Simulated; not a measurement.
Consider this model of amorphous B50N50 on hcp Ru (0001). Atoms 1 to 48 are the crystal's; the lateral cell is the crystal's, and c was relaxed. No test for moments was run.

```yaml
crystal:
  lattice:
    - [8.16420, 0.00000, 0.00000]
    - [0.00000, 9.42721, 0.00000]
    - [0.00000, 0.00000, 21.28246]
  atoms:
    - { symbol: Ru, position: [0.14423, 0.06910, 0.01516] }
    - { symbol: Ru, position: [0.99328, 0.32606, 0.01003] }
    - { symbol: Ru, position: [0.15613, 0.57474, 0.99687] }
    - { symbol: Ru, position: [0.98131, 0.82947, 0.01400] }
    - { symbol: Ru, position: [0.49410, 0.07174, 0.00806] }
    - { symbol: Ru, position: [0.31861, 0.32190, 0.01276] }
    - { symbol: Ru, position: [0.48225, 0.57022, 0.01671] }
    - { symbol: Ru, position: [0.32153, 0.82627, 0.01216] }
    - { symbol: Ru, position: [0.82729, 0.07785, 0.01425] }
    - { symbol: Ru, position: [0.65236, 0.32565, 0.01511] }
    - { symbol: Ru, position: [0.82078, 0.56836, 0.02065] }
    - { symbol: Ru, position: [0.65462, 0.81486, 0.01229] }
    - { symbol: Ru, position: [0.98472, 0.15293, 0.11498] }
    - { symbol: Ru, position: [0.15179, 0.40461, 0.10933] }
    - { symbol: Ru, position: [0.99164, 0.65266, 0.11160] }
    - { symbol: Ru, position: [0.15072, 0.89981, 0.11409] }
    - { symbol: Ru, position: [0.31824, 0.15144, 0.11084] }
    - { symbol: Ru, position: [0.48175, 0.40244, 0.11234] }
    - { symbol: Ru, position: [0.31621, 0.65465, 0.11290] }
    - { symbol: Ru, position: [0.48032, 0.90230, 0.11172] }
    - { symbol: Ru, position: [0.64944, 0.14836, 0.11179] }
    - { symbol: Ru, position: [0.82241, 0.39962, 0.11295] }
    - { symbol: Ru, position: [0.64807, 0.65384, 0.11374] }
    - { symbol: Ru, position: [0.81652, 0.90215, 0.11285] }
    - { symbol: Ru, position: [0.15466, 0.06824, 0.21290] }
    - { symbol: Ru, position: [0.98960, 0.31774, 0.21103] }
    - { symbol: Ru, position: [0.14985, 0.56781, 0.21427] }
    - { symbol: Ru, position: [0.98003, 0.81606, 0.21315] }
    - { symbol: Ru, position: [0.47941, 0.06413, 0.21324] }
    - { symbol: Ru, position: [0.31648, 0.31589, 0.21120] }
    - { symbol: Ru, position: [0.48263, 0.56821, 0.21156] }
    - { symbol: Ru, position: [0.31981, 0.81679, 0.21640] }
    - { symbol: Ru, position: [0.81601, 0.06820, 0.21132] }
    - { symbol: Ru, position: [0.65109, 0.31575, 0.20862] }
    - { symbol: Ru, position: [0.81772, 0.56863, 0.21120] }
    - { symbol: Ru, position: [0.64505, 0.82131, 0.21379] }
    - { symbol: Ru, position: [0.97422, 0.15437, 0.31074] }
    - { symbol: Ru, position: [0.15806, 0.39493, 0.31189] }
    - { symbol: Ru, position: [0.97832, 0.65087, 0.31026] }
    - { symbol: Ru, position: [0.14725, 0.90244, 0.31099] }
    - { symbol: Ru, position: [0.30538, 0.13603, 0.33226] }
    - { symbol: Ru, position: [0.48173, 0.39738, 0.30710] }
    - { symbol: Ru, position: [0.29232, 0.65021, 0.32606] }
    - { symbol: Ru, position: [0.47010, 0.89376, 0.32432] }
    - { symbol: Ru, position: [0.64838, 0.15757, 0.30761] }
    - { symbol: Ru, position: [0.81079, 0.39533, 0.31296] }
    - { symbol: Ru, position: [0.64798, 0.64497, 0.30980] }
    - { symbol: Ru, position: [0.81587, 0.89732, 0.31375] }
    - { symbol: B, position: [0.69878, 0.94324, 0.45172] }
    - { symbol: B, position: [0.28441, 0.43144, 0.43024] }
    - { symbol: B, position: [0.18773, 0.71863, 0.62724] }
    - { symbol: B, position: [0.10128, 0.75180, 0.53489] }
    - { symbol: B, position: [0.61244, 0.64038, 0.82492] }
    - { symbol: B, position: [0.37723, 0.59253, 0.75916] }
    - { symbol: B, position: [0.61955, 0.91073, 0.91745] }
    - { symbol: B, position: [0.40414, 0.53263, 0.60499] }
    - { symbol: B, position: [0.02792, 0.93954, 0.72353] }
    - { symbol: B, position: [0.07232, 0.17220, 0.52376] }
    - { symbol: B, position: [0.42463, 0.66565, 0.91265] }
    - { symbol: B, position: [0.90535, 0.34171, 0.57455] }
    - { symbol: B, position: [0.16908, 0.58849, 0.85393] }
    - { symbol: B, position: [0.98861, 0.47968, 0.92544] }
    - { symbol: B, position: [0.14373, 0.98751, 0.59640] }
    - { symbol: B, position: [0.00875, 0.56179, 0.62054] }
    - { symbol: B, position: [0.78286, 0.01148, 0.73397] }
    - { symbol: B, position: [0.56531, 0.44293, 0.69415] }
    - { symbol: B, position: [0.66235, 0.25251, 0.76399] }
    - { symbol: B, position: [0.49844, 0.77053, 0.64019] }
    - { symbol: B, position: [0.66429, 0.47502, 0.91302] }
    - { symbol: B, position: [0.69412, 0.79413, 0.38575] }
    - { symbol: B, position: [0.87500, 0.04024, 0.61532] }
    - { symbol: B, position: [0.06476, 0.39373, 0.80148] }
    - { symbol: B, position: [0.67135, 0.14544, 0.53783] }
    - { symbol: B, position: [0.33065, 0.94938, 0.68545] }
    - { symbol: B, position: [0.17903, 0.19505, 0.84617] }
    - { symbol: B, position: [0.38254, 0.31590, 0.52816] }
    - { symbol: B, position: [0.37009, 0.32602, 0.77505] }
    - { symbol: B, position: [0.68083, 0.18017, 0.93200] }
    - { symbol: B, position: [0.40146, 0.11486, 0.59689] }
    - { symbol: B, position: [0.47965, 0.14112, 0.85280] }
    - { symbol: B, position: [0.15254, 0.47760, 0.52677] }
    - { symbol: B, position: [0.15119, 0.79790, 0.77012] }
    - { symbol: B, position: [0.18421, 0.67015, 0.43036] }
    - { symbol: B, position: [0.30236, 0.12535, 0.94620] }
    - { symbol: B, position: [0.08264, 0.57620, 0.72972] }
    - { symbol: B, position: [0.87002, 0.40532, 0.69677] }
    - { symbol: B, position: [0.69132, 0.87296, 0.56792] }
    - { symbol: B, position: [0.66407, 0.59959, 0.59289] }
    - { symbol: B, position: [0.72368, 0.22469, 0.42893] }
    - { symbol: B, position: [0.26403, 0.18314, 0.43156] }
    - { symbol: B, position: [0.55935, 0.82085, 0.74258] }
    - { symbol: B, position: [0.82665, 0.80678, 0.79247] }
    - { symbol: B, position: [0.71154, 0.49293, 0.39949] }
    - { symbol: B, position: [0.69717, 0.68003, 0.48508] }
    - { symbol: B, position: [0.70718, 0.41078, 0.51136] }
    - { symbol: B, position: [0.80567, 0.69718, 0.89568] }
    - { symbol: B, position: [0.89917, 0.15208, 0.82018] }
    - { symbol: B, position: [0.18906, 0.94361, 0.44716] }
    - { symbol: N, position: [0.51073, 0.69070, 0.77253] }
    - { symbol: N, position: [0.70420, 0.36085, 0.71907] }
    - { symbol: N, position: [0.33637, 0.30320, 0.46216] }
    - { symbol: N, position: [0.18464, 0.53192, 0.46010] }
    - { symbol: N, position: [0.68936, 0.37756, 0.44600] }
    - { symbol: N, position: [0.91678, 0.43461, 0.63128] }
    - { symbol: N, position: [0.70439, 0.88998, 0.76182] }
    - { symbol: N, position: [0.07114, 0.60507, 0.55857] }
    - { symbol: N, position: [0.04965, 0.32623, 0.53348] }
    - { symbol: N, position: [0.12465, 0.84022, 0.58959] }
    - { symbol: N, position: [0.66682, 0.32418, 0.91706] }
    - { symbol: N, position: [0.24730, 0.64384, 0.90753] }
    - { symbol: N, position: [0.29178, 0.03945, 0.63136] }
    - { symbol: N, position: [0.48387, 0.88298, 0.68694] }
    - { symbol: N, position: [0.90394, 0.99897, 0.68307] }
    - { symbol: N, position: [0.20757, 0.29725, 0.79669] }
    - { symbol: N, position: [0.41378, 0.45120, 0.73607] }
    - { symbol: N, position: [0.70484, 0.56261, 0.52956] }
    - { symbol: N, position: [0.20321, 0.91094, 0.72663] }
    - { symbol: N, position: [0.35928, 0.67768, 0.62538] }
    - { symbol: N, position: [0.07107, 0.64655, 0.67113] }
    - { symbol: N, position: [0.99022, 0.85521, 0.78163] }
    - { symbol: N, position: [0.69440, 0.83317, 0.50156] }
    - { symbol: N, position: [0.54056, 0.56402, 0.87779] }
    - { symbol: N, position: [0.71294, 0.02359, 0.58585] }
    - { symbol: N, position: [0.78008, 0.68674, 0.82809] }
    - { symbol: N, position: [0.01359, 0.08140, 0.57649] }
    - { symbol: N, position: [0.47778, 0.81279, 0.93109] }
    - { symbol: N, position: [0.47525, 0.19235, 0.55393] }
    - { symbol: N, position: [0.31780, 0.13744, 0.87926] }
    - { symbol: N, position: [0.33926, 0.47218, 0.36952] }
    - { symbol: N, position: [0.65702, 0.74986, 0.61052] }
    - { symbol: N, position: [0.28327, 0.95764, 0.38592] }
    - { symbol: N, position: [0.20225, 0.64194, 0.78031] }
    - { symbol: N, position: [0.56827, 0.50040, 0.63286] }
    - { symbol: N, position: [0.81828, 0.22431, 0.37202] }
    - { symbol: N, position: [0.78017, 0.83074, 0.92651] }
    - { symbol: N, position: [0.69899, 0.64749, 0.41853] }
    - { symbol: N, position: [0.99125, 0.45133, 0.74376] }
    - { symbol: N, position: [0.14826, 0.79657, 0.46993] }
    - { symbol: N, position: [0.01351, 0.16417, 0.86221] }
    - { symbol: N, position: [0.69286, 0.09580, 0.46710] }
    - { symbol: N, position: [0.82266, 0.55484, 0.92494] }
    - { symbol: N, position: [0.74728, 0.29120, 0.55318] }
    - { symbol: N, position: [0.50517, 0.22926, 0.79499] }
    - { symbol: N, position: [0.16505, 0.09002, 0.47282] }
    - { symbol: N, position: [0.32376, 0.44254, 0.56086] }
    - { symbol: N, position: [0.60271, 0.06489, 0.89597] }
    - { symbol: N, position: [0.78778, 0.14145, 0.77312] }
    - { symbol: N, position: [0.05566, 0.47596, 0.85967] }
```

Calculation: PBE, scalar-relativistic without spin-orbit coupling (plane waves to 420 eV, PAW).

The film was packed at random, melted and quenched on the CHGNet potential while the crystal's atoms were held, annealed with the faces free, and all was then relaxed with DFT. N atoms were pushed apart under 1.9 Å during the dynamics, to hinder bonds among them. The hot cell started wider than the set density and was brought back towards it in steps. It is the lowest in DFT energy of 8 quenches. It is a model cell: composition and starting density were chosen by hand. No dispersion term was used.

Cut-offs for bonds: Ru-Ru 3.21 Å, Ru-B 2.53 Å, Ru-N 2.39 Å, B-B 1.97 Å, B-N 1.82 Å, N-N 1.70 Å. Two cations that share two anions don't count as bonded, nor two that share one unless they lie closer than Ru-Ru 3.12 Å, Ru-B 2.46 Å, B-B 1.80 Å.

Problem. Which bonds join crystal and film, and how many per nm² of interface (two interfaces a cell)?

Solution. Ru-B: 16 (10.4 per nm²), Ru-N: 16 (10.4 per nm²).

Problem. Give the coordination and bond lengths of the film's atoms.

Solution. 
| Quantity | Value |
|---|---|
| Mean coordination of B by anions | 2.80 (2 with 1, 8 with 2, 38 with 3, 2 with 4); 16 close contacts or bonds to cations besides |
| Mean coordination of N | 3.12 (1 with 2, 42 with 3, 7 with 4) |
| Mean B-N bond | 1.474 Å (spread 0.056 Å, 140 counted) |
| Bond angle at B | mean 115.8°, spread 16.4° |
| Bond angle at N | mean 114.9°, spread 17.6° |
